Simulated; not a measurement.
Start from Lu in the hcp (Mg type) structure (space group P6_3/mmc, No. 194; relaxed with 0.1 eV smearing).

```yaml
crystal:
  lattice:
    - [3.50615, 0.00000, 0.00000]
    - [-1.75307, 3.03641, 0.00000]
    - [0.00000, 0.00000, 5.48207]
  atoms:
    - { symbol: Lu, position: [0.33333, 0.66667, 0.75000] }
    - { symbol: Lu, position: [0.66667, 0.33333, 0.25000] }
```

Cartesian axes are those of the cell as printed.

All numbers come from PBE, spin-orbit coupling left out, earlier PAW set.

Before the change:

The pressure is 0.0 GPa.

Modification: compressive biaxial strain of 3.20 % in the plane normal to [001], as in epitaxy on a mismatched substrate; the out-of-plane cell vector and the atoms relax.

**Question.** Estimate the effect on the out-of-plane strain.

**Answer.** The out-of-plane strain comes out as +1.70 %.

**Question.** How does this affect the pressure?

**Answer.** The pressure (mean of the normal stresses, compression positive) goes from zero to 2.5 GPa.

Whether these cells are dynamically stable was not tested.
